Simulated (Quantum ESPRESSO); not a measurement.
## Worked example: self-consistent single point of Sr5Ir6O18 (Im-3, 29 atoms in the cell) in Quantum ESPRESSO

Method of the run: PBEsol, GBRV 1.5 ultrasoft (PBESOL) pseudopotentials (plane waves; Quantum ESPRESSO 7.5).

The input file:

```fortran
&CONTROL
    calculation = 'scf'
    prefix = 'Sr5(IrO3)6'
    outdir = './tmp/'
    pseudo_dir = './'
    tprnfor = .true.
    tstress = .true.
/
&SYSTEM
    ibrav = 0
    nat = 29
    ntyp = 3
    ecutwfc = 40
    ecutrho = 320
    occupations = 'smearing'
    smearing = 'cold'
    degauss = 0.0073499
/
&ELECTRONS
    conv_thr = 1.0d-9
    mixing_beta = 0.4
/
ATOMIC_SPECIES
Sr    87.6200  sr_pbesol_v1.uspp.F.UPF
Ir   192.2170  ir_pbesol_v1.2.uspp.F.UPF
O     15.9990  o_pbesol_v1.2.uspp.F.UPF
ATOMIC_POSITIONS {angstrom}
Sr    2.355000000    2.355000000    2.355000000
Sr    2.355000000    2.355000000   -2.355000000
Sr   -2.355000000    2.355000000    2.355000000
Sr    2.355000000   -2.355000000    2.355000000
Sr    0.000000000    0.000000000    0.000000000
Ir    3.246791400    0.000000000    4.710000000
Ir    1.463208600    4.710000000    0.000000000
Ir    4.710000000    3.246791400    0.000000000
Ir    0.000000000    1.463208600    4.710000000
Ir    0.000000000    4.710000000    3.246791400
Ir    4.710000000    0.000000000    1.463208600
O     1.991011200    1.555242000    4.710000000
O     2.718988800    3.154758000    0.000000000
O     1.991011200   -1.555242000    4.710000000
O     2.718988800    6.265242000    0.000000000
O     4.710000000    1.991011200    1.555242000
O     0.000000000    2.718988800    3.154758000
O     4.710000000    1.991011200   -1.555242000
O     0.000000000    2.718988800    6.265242000
O     1.555242000    4.710000000    1.991011200
O     3.154758000    0.000000000    2.718988800
O    -1.555242000    4.710000000    1.991011200
O     6.265242000    0.000000000    2.718988800
O     3.277594800    0.000000000    0.000000000
O     6.142405200    0.000000000    0.000000000
O     0.000000000    3.277594800    0.000000000
O     0.000000000    6.142405200    0.000000000
O     0.000000000    0.000000000    3.277594800
O     0.000000000    0.000000000    6.142405200
K_POINTS {automatic}
3 3 3  1 1 1
CELL_PARAMETERS {angstrom}
  -4.710000000     4.710000000     4.710000000
   4.710000000    -4.710000000     4.710000000
   4.710000000     4.710000000    -4.710000000
```

The program printed (abridged):

```
     Message from routine setup:
     using ibrav=0 with symmetry is DISCOURAGED, use correct ibrav instead
     G-vector sticks info
     --------------------
     sticks:   dense  smooth     PW     G-vecs:    dense   smooth      PW
     Sum        5693    2849    857               272459    96195   15947

     bravais-lattice index     =            0
     lattice parameter (alat)  =      15.4163  a.u.
     unit-cell volume          =    2820.4559 (a.u.)^3
     number of atoms/cell      =           29
     number of atomic types    =            3
     number of electrons       =       248.00
     number of Kohn-Sham states=          149
     kinetic-energy cutoff     =      40.0000  Ry
     charge density cutoff     =     320.0000  Ry
     scf convergence threshold =      1.0E-09
     mixing beta               =       0.4000
     number of iterations used =            8  plain     mixing
     Exchange-correlation= SLA  PW   PSX  PSC
                           (   1   4  10   8   0   0   0)

     crystal axes: (cart. coord. in units of alat)
               a(1) = (  -0.577350   0.577350   0.577350 )
               a(2) = (   0.577350  -0.577350   0.577350 )
               a(3) = (   0.577350   0.577350  -0.577350 )

     reciprocal axes: (cart. coord. in units 2 pi/alat)
               b(1) = (  0.000000  0.866025  0.866025 )
               b(2) = (  0.866025  0.000000  0.866025 )
               b(3) = (  0.866025  0.866025  0.000000 )

     ./sr_pbesol_v1.uspp.F.UPF
     Pseudo is Ultrasoft + core correction, Zval = 10.0
     Using radial grid of  883 points,  6 beta functions with:
     Q(r) pseudized with  6 coefficients,  rinner =    1.400   1.400   1.400
                                                       1.400   1.400

     ./ir_pbesol_v1.2.uspp.F.UPF
     Pseudo is Ultrasoft + core correction, Zval = 15.0
     Using radial grid of  983 points,  7 beta functions with:
     Q(r) pseudized with  8 coefficients,  rinner =    1.400   1.400   1.400
                                                       1.400   1.400

     ./o_pbesol_v1.2.uspp.F.UPF
     Pseudo is Ultrasoft + core correction, Zval =  6.0
     Using radial grid of  737 points,  5 beta functions with:
     Q(r) pseudized with  8 coefficients,  rinner =    0.900   0.900   0.900
                                                       0.900   0.900

     atomic species   valence    mass     pseudopotential
     Sr               10.00    87.62000     Sr( 1.00)
     Ir               15.00   192.21700     Ir( 1.00)
     O                 6.00    15.99900     O ( 1.00)

     24 Sym. Ops., with inversion, found

   Cartesian axes

     site n.     atom                  positions (alat units)
         1        Sr     tau(   1) = (   0.2886751   0.2886751   0.2886751  )
         2        Sr     tau(   2) = (   0.2886751   0.2886751  -0.2886751  )
         3        Sr     tau(   3) = (  -0.2886751   0.2886751   0.2886751  )
         4        Sr     tau(   4) = (   0.2886751  -0.2886751   0.2886751  )
         5        Sr     tau(   5) = (   0.0000000   0.0000000   0.0000000  )
         6        Ir     tau(   6) = (   0.3979906   0.0000000   0.5773503  )
   [... 18 lines left out ...]
        25        O      tau(  25) = (   0.7529340   0.0000000   0.0000000  )
        26        O      tau(  26) = (   0.0000000   0.4017665   0.0000000  )
        27        O      tau(  27) = (   0.0000000   0.7529340   0.0000000  )
        28        O      tau(  28) = (   0.0000000   0.0000000   0.4017665  )
        29        O      tau(  29) = (   0.0000000   0.0000000   0.7529340  )

     number of k points=     4  Marzari-Vanderbilt smearing, width (Ry)=  0.0073
                       cart. coord. in units 2pi/alat
        k(    1) = (   0.2886751   0.2886751   0.2886751), wk =   0.5925926
        k(    2) = (  -0.0000000  -0.0000000   0.2886751), wk =   0.4444444
        k(    3) = (  -0.8660254  -0.2886751  -0.2886751), wk =   0.8888889
        k(    4) = (  -0.8660254  -0.8660254  -0.8660254), wk =   0.0740741

     Dense  grid:   272459 G-vectors     FFT dimensions: (  90,  90,  90)

     Smooth grid:    96195 G-vectors     FFT dimensions: (  64,  64,  64)

     Initial potential from superposition of free atoms

     starting charge     244.8460, renormalised to     248.0000

     negative rho (up, down):  2.500E+00 0.000E+00

     Self-consistent Calculation

     iteration #  1     ecut=    40.00 Ry     beta= 0.40
     Davidson diagonalization with overlap
     ethr =  1.00E-02,  avg # of iterations =  2.0

     negative rho (up, down):  2.231E+00 0.000E+00

     total energy              =   -2013.85159553 Ry
     estimated scf accuracy    <      20.31569863 Ry

     iteration #  2     ecut=    40.00 Ry     beta= 0.40
     Davidson diagonalization with overlap
     ethr =  8.19E-03,  avg # of iterations =  2.8

     negative rho (up, down):  2.290E+00 0.000E+00

     total energy              =   -2017.95605283 Ry
     estimated scf accuracy    <      16.44813162 Ry

     iteration #  3     ecut=    40.00 Ry     beta= 0.40
     Davidson diagonalization with overlap
     ethr =  6.63E-03,  avg # of iterations =  2.0

     negative rho (up, down):  2.270E+00 0.000E+00

     total energy              =   -2020.73079304 Ry
     estimated scf accuracy    <       2.04696183 Ry

   [... 9 blocks of this kind left out ...]

     iteration # 13     ecut=    40.00 Ry     beta= 0.40
     Davidson diagonalization with overlap
     ethr =  2.69E-11,  avg # of iterations =  2.0

     negative rho (up, down):  2.202E+00 0.000E+00

     total energy              =   -2020.83482632 Ry
     estimated scf accuracy    <          2.4E-09 Ry

     iteration # 14     ecut=    40.00 Ry     beta= 0.40
     Davidson diagonalization with overlap
     ethr =  9.67E-13,  avg # of iterations =  4.0

     negative rho (up, down):  2.202E+00 0.000E+00

     End of self-consistent calculation

          k = 0.2887 0.2887 0.2887 ( 12101 PWs)   bands (ev):

   -39.9636 -39.9636 -39.9636 -39.9567 -39.9564 -39.9564 -39.9139 -39.9139
   -39.9136 -39.8999 -39.8999 -39.8999 -39.5508 -39.5508 -39.5449 -39.4451
   -39.4451 -39.4451 -27.6557 -23.8975 -23.8934 -23.8934 -23.8931  -9.5717
   [... 16 lines left out ...]

          k =-0.0000-0.0000 0.2887 ( 12070 PWs)   bands (ev):

   -39.9636 -39.9636 -39.9636 -39.9565 -39.9563 -39.9563 -39.9147 -39.9147
   -39.9138 -39.8999 -39.8992 -39.8992 -39.5536 -39.5508 -39.5424 -39.4451
   -39.4450 -39.4450 -27.6557 -23.8997 -23.8932 -23.8932 -23.8912  -9.5719
   [... 16 lines left out ...]

   [... 2 blocks of this kind left out ...]

     the Fermi energy is    10.1292 ev

!    total energy              =   -2020.83482632 Ry
     estimated scf accuracy    <          3.0E-10 Ry
     smearing contrib. (-TS)   =      -0.00048525 Ry
     internal energy E=F+TS    =   -2020.83434107 Ry

     The total energy is F=E-TS. E is the sum of the following terms:
     one-electron contribution =    -937.02682055 Ry
     hartree contribution      =     608.31094103 Ry
     xc contribution           =    -520.07343485 Ry
     ewald contribution        =   -1172.04502670 Ry

     convergence has been achieved in  14 iterations

     negative rho (up, down):  2.202E+00 0.000E+00

     Forces acting on atoms (cartesian axes, Ry/au):

     atom    1 type  1   force =     0.00000000   -0.00000000   -0.00000000
     atom    2 type  1   force =     0.00000000    0.00000000    0.00000000
     atom    3 type  1   force =    -0.00000000   -0.00000000   -0.00000000
     atom    4 type  1   force =     0.00000000   -0.00000000   -0.00000000
     atom    5 type  1   force =     0.00000000    0.00000000    0.00000000
     atom    6 type  2   force =    -0.00263420   -0.00000000    0.00000000
   [... 18 lines left out ...]
     atom   25 type  3   force =    -0.02107789    0.00000000    0.00000000
     atom   26 type  3   force =     0.00000000    0.02107789    0.00000000
     atom   27 type  3   force =    -0.00000000   -0.02107789   -0.00000000
     atom   28 type  3   force =     0.00000000    0.00000000    0.02107789
     atom   29 type  3   force =     0.00000000   -0.00000000   -0.02107789

     Total force =     0.075282     Total SCF correction =     0.000010

     negative rho (up, down):  2.202E+00 0.000E+00
          total   stress  (Ry/bohr**3)                   (kbar)     P=      -75.58
  -0.00051377  -0.00000000  -0.00000000          -75.58       -0.00       -0.00
  -0.00000000  -0.00051377  -0.00000000           -0.00      -75.58       -0.00
  -0.00000000  -0.00000000  -0.00051377           -0.00       -0.00      -75.58

   JOB DONE.
```

The run converged in 14 iterations.

The starting cell comes from a database of computed structures (which also holds hypothetical and non-ambient phases and stackings), without a prior relaxation at this level. Its lattice was rescaled by a random factor within 2.5 % of one. Spin polarisation is off. With a pressure of about -8 GPa the cell is away from its equilibrium volume at this level.

Cost on one core of a shared machine: roughly 8 min.
